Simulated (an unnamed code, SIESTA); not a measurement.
**Cu₃Au (Pm-3m, 4 atoms in the cell) computed with different codes at matched settings**

Relaxation of cell and atoms.

```yaml
crystal:
  lattice:
    - [3.80711, 0.00000, 0.00000]
    - [0.00000, 3.80711, 0.00000]
    - [0.00000, 0.00000, 3.80711]
  atoms:
    - { symbol: Cu, position: [0.00000, 0.50000, 0.50000] }
    - { symbol: Cu, position: [0.50000, 0.00000, 0.50000] }
    - { symbol: Cu, position: [0.50000, 0.50000, 0.00000] }
    - { symbol: Au, position: [0.00000, 0.00000, 0.00000] }
```

Shared settings, as the unnamed code writes them: kpoints.mp_grid.grid = 9 9 9; scf.occupations.method = gaussian; scf.occupations.width = 0.272 eV. Potentials and cutoffs stand in the table.

| code | model | final volume (Å³/atom) | cutoff |
|---|---|---|---|
| SIESTA | GGA PBE, numerical atomic orbitals DZP, PseudoDojo PBE standard norm-conserving potentials (rewritten from UPF to PSML) | 13.57 | grid 300 Ry |
| unnamed code | PBE, default PAW files | 13.51 | default |

On the unnamed code's run: spin-orbit coupling is off. Spin polarisation is off.

The spread over the programs that give each value: final volume within 0.06 Å³/atom.

SIESTA uses small atom-centred bases, whose incompleteness enters pressures, forces and empty levels differently from a plane-wave cutoff. The programs treat the finite-basis stress differently while the cell relaxes: the unnamed code adds an estimate of it.

The starting cell comes from a database of computed structures (which also holds hypothetical and non-ambient phases and stackings), without a prior relaxation at this level. Its lattice was rescaled by a random factor within 2.5 % of one.

Keys are those of the unnamed code.
